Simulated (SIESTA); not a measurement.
## SIESTA run on CsI (P4mm, 2 atoms in the cell): self-consistent single point

Level of theory: GGA PBEsol, numerical atomic orbitals DZP, PseudoDojo PBEsol standard norm-conserving potentials (rewritten from UPF to PSML) (SIESTA).

Input:

```
# files in the folder: Cs.psml I.psml (PseudoDojo PBEsol standard)
SystemName  CsI
SystemLabel csi

NumberOfAtoms                2
NumberOfSpecies              2
%block ChemicalSpeciesLabel
  1 55 Cs
  2 53 I
%endblock ChemicalSpeciesLabel
LatticeConstant              4.556290 Ang
%block LatticeVectors
     1.000000000    0.000000000    0.000000000
     0.000000000    1.000000000    0.000000000
     0.000000000    0.000000000    1.000000000
%endblock LatticeVectors
AtomicCoordinatesFormat      Bohr
%block AtomicCoordinatesAndAtomicSpecies
     0.000000000    0.000000000    0.094487679  1
     4.305070122    4.305070122    4.305070122  2
%endblock AtomicCoordinatesAndAtomicSpecies

XC.functional                GGA
XC.authors                   PBEsol
PAO.BasisSize                DZP
PAO.EnergyShift              0.01 Ry
MeshCutoff                   350 Ry
%block kgrid.MonkhorstPack
    6   0   0  0.0
    0   6   0  0.0
    0   0   6  0.0
%endblock kgrid.MonkhorstPack
OccupationFunction           FD
ElectronicTemperature        10.0 meV

MaxSCFIterations             150
SCF.Mixer.Method             Broyden
SCF.Mixer.Weight             0.25
SCF.Mixer.History            8
SCF.DM.Tolerance             1.0E-05
Diag.ParallelOverK           true
WriteForces                  true
```

Output, abridged:

```
reinit: Reading from file input.fdf

reinit: System Name: CsI
reinit: System Label: csi

coor:   Atomic-coordinates input format  =     Cartesian coordinates
coor:                                            (in Bohr units)

siesta: Atomic coordinates (Bohr) and species
siesta:      0.00000   0.00000   0.09449  1        1
siesta:      4.30507   4.30507   4.30507  2        2

siesta: System type = bulk

initatomlists: Number of atoms, orbitals, and projectors:      2    22    50

siesta: ******************** Simulation parameters ****************************
redata: Spin configuration                          = none
redata: Time-Reversal Symmetry                      = T
redata: Number of Atomic Species                    =        2
redata: Mesh Cutoff                                 =   350.0000 Ry
redata: Net charge of the system                    =     0.0000 |e|
redata: Min. number of SCF Iter                     =        0
redata: Max. number of SCF Iter                     =      150
redata: SCF convergence failure will abort job
redata: SCF mix quantity                            = Hamiltonian
redata: Mix DM or H after convergence               =   F
redata: Recompute H after scf cycle                 =   F
redata: Mix DM in first SCF step                    =   T
redata: No kicks to SCF
redata: DM Mixing Weight for Kicks                  =     0.5000
redata: Require Harris convergence for SCF          =   F
redata: Harris energy tolerance for SCF             =     0.000100 eV
redata: Require DM convergence for SCF              =   T
redata: DM tolerance for SCF                        =     0.000010
redata: Require EDM convergence for SCF             =   F
redata: EDM tolerance for SCF                       =     0.001000 eV
redata: Require H convergence for SCF               =   T
redata: Hamiltonian tolerance for SCF               =     0.001000 eV
redata: Require (free) Energy convergence for SCF   =   F
redata: (free) Energy tolerance for SCF             =     0.000100 eV
redata: Using DFT-D3 dispersion                     =   F
redata: Using Saved Data (generic)                  =   F
redata: Method of Calculation                       = Diagonalization
redata: Electronic Temperature                      =   116.0452 K
redata: Number of TDED substeps                     =        3
redata: Dynamics option                             = Single-point calculation
redata: Save all siesta data in one NC              =   F
redata: ***********************************************************************

%block SCF.Mixers
  Broyden
%endblock SCF.Mixers

%block SCF.Mixer.Broyden
  # Mixing method
  method broyden

  # Mixing options
  weight 0.2500
  weight.linear 0.2500
  weight.prime 0.2500
  history 8
%endblock SCF.Mixer.Broyden

DM_history_depth set to one: no extrapolation allowed by default for geometry relaxation
Size of DM history Fstack: 1
Total number of electrons:    16.000000
Total ionic charge:    16.000000

* ProcessorY, Blocksize:    1  23

* Orbital distribution balance (max,min):    22    22

k-point displ. along   1 input, could be:     0.00    0.50
k-point displ. along   2 input, could be:     0.00    0.50
k-point displ. along   3 input, could be:     0.00    0.50
 Kpoints in:          144 . Kpoints trimmed:          132

siesta: k-grid: Number of k-points = 132
siesta: k-points from Monkhorst-Pack grid
siesta: k-cutoff (effective) =    13.669 Ang
siesta: k-point supercell and displacements
siesta: k-grid:     6     0     0      0.000
siesta: k-grid:     0     6     0      0.000
siesta: k-grid:     0     0     6      0.000

diag: Algorithm                                     = D&C
diag: Parallel over k                               =   F
diag: Use parallel 2D distribution                  =   F
diag: Parallel block-size                           = 23
diag: Parallel distribution                         =     1 x     1
diag: Used triangular part                          = Lower
diag: Absolute tolerance                            =  0.100E-15
diag: Orthogonalization factor                      =  0.100E-05
diag: Memory factor                                 =  1.0000

superc: Internal auxiliary supercell:     5 x     5 x     5  =     125
superc: Number of atoms, orbitals, and projectors:    250   2750   6250

                        Single-point calculation

superc: Internal auxiliary supercell:     5 x     5 x     5  =     125
superc: Number of atoms, orbitals, and projectors:    250   2750   6250

outcell: Unit cell vectors (Ang):
        4.556290    0.000000    0.000000
        0.000000    4.556290    0.000000
        0.000000    0.000000    4.556290

outcell: Cell vector modules (Ang)   :    4.556290    4.556290    4.556290
outcell: Cell angles (23,13,12) (deg):     90.0000     90.0000     90.0000
outcell: Cell volume (Ang**3)        :     94.5876
new_DM -- step:     1
Initializing Density Matrix...

Attempting to read DM from file... Failed...
DM filled with atomic data:

InitMesh: MESH = 54 x 54 x 54 = 157464
InitMesh: Mesh cutoff (required, used) =   350.000   388.210 Ry

stepf: Fermi-Dirac step function

        iscf     Eharris(eV)        E_KS(eV)     FreeEng(eV)     dDmax    Ef(eV) dHmax(eV)
   scf:    1     -989.858684     -988.848487     -988.848487  0.461388 -2.739903  2.377598
   scf:    2     -989.048565     -988.953480     -988.953480  0.050381 -3.313808  1.505262
   scf:    3     -989.051505     -989.011097     -989.011097  0.053640 -4.171553  0.242794
   scf:    4     -989.014598     -989.012997     -989.012997  0.016296 -4.334248  0.027965
   scf:    5     -989.013103     -989.013056     -989.013056  0.003226 -4.358381  0.009979
   scf:    6     -989.013062     -989.013059     -989.013059  0.000567 -4.356750  0.007087
   [... 4 lines left out ...]
   scf:   11     -989.013062     -989.013062     -989.013062  0.000074 -4.353036  0.000505
   scf:   12     -989.013062     -989.013062     -989.013062  0.000043 -4.352952  0.000291
   scf:   13     -989.013062     -989.013062     -989.013062  0.000026 -4.352922  0.000166
   scf:   14     -989.013062     -989.013062     -989.013062  0.000013 -4.352916  0.000106
   scf:   15     -989.013062     -989.013062     -989.013062  0.000007 -4.352917  0.000074

SCF Convergence by DM+H criterion
max |DM_out - DM_in|         :     0.0000073601
max |H_out - H_in|      (eV) :     0.0000741072
SCF cycle converged after 15 iterations

Using DM_out to compute the final energy and forces

siesta: E_KS(eV) =             -989.0131

siesta: E_KS - E_eggbox =      -989.0131

siesta: Atomic forces (eV/Ang):
     1    0.000000    0.000000   -0.041446
     2    0.000000    0.000000    0.041668
   Tot    0.000000    0.000000    0.000222
   Max    0.041668
   Res    0.023993    sqrt( Sum f_i^2 / 3N )
   Max    0.041668    constrained

Stress tensor Voigt[x,y,z,yz,xz,xy] (kbar):       -1.14       -1.14       -1.10        0.00        0.00        0.00
(Free)E + p*V (eV/cell)     -988.9466
Target enthalpy (eV/cell)     -989.0131

siesta: Program's energy decomposition (eV):
siesta: Ebs     =      -203.370810
siesta: Eions   =      1529.778799
siesta: Ena     =       449.773265
siesta: Ekin    =       229.014002
siesta: Enl     =       145.033905
siesta: Eso     =         0.000000
siesta: Edftu   =         0.000000
siesta: DEna    =        11.731560
siesta: DUscf   =         0.316015
siesta: DUext   =         0.000000
siesta: Ex      =      -266.245979
siesta: Ec      =       -28.857031
siesta: Exc     =      -295.103010
siesta: Eharris =      -989.013062
siesta: Etot    =      -989.013062
siesta: FreeEng =      -989.013062

siesta: Atomic forces (eV/Ang):
siesta:      1    0.000000    0.000000   -0.041446
siesta:      2    0.000000    0.000000    0.041668
siesta: ----------------------------------------
siesta:    Tot    0.000000    0.000000    0.000222

siesta: Stress tensor (static) (eV/Ang**3):
siesta:    -0.000712    0.000000    0.000000
siesta:     0.000000   -0.000712    0.000000
siesta:     0.000000    0.000000   -0.000686

siesta: Cell volume =         94.587571 Ang**3

siesta: Pressure (static):
siesta:                Solid            Molecule  Units
siesta:           0.00000766          0.00000410  Ry/Bohr**3
siesta:           0.00070310          0.00037679  eV/Ang**3
siesta:           1.12648367          0.60368108  kBar
```

The run converged in 15 iterations.

The starting cell has typed, rounded lattice constants, without a prior relaxation at this level. Its lattice was rescaled by up to half a per cent. One atom was moved a little off its site on purpose. Values carry the incompleteness of an atom-centred basis.
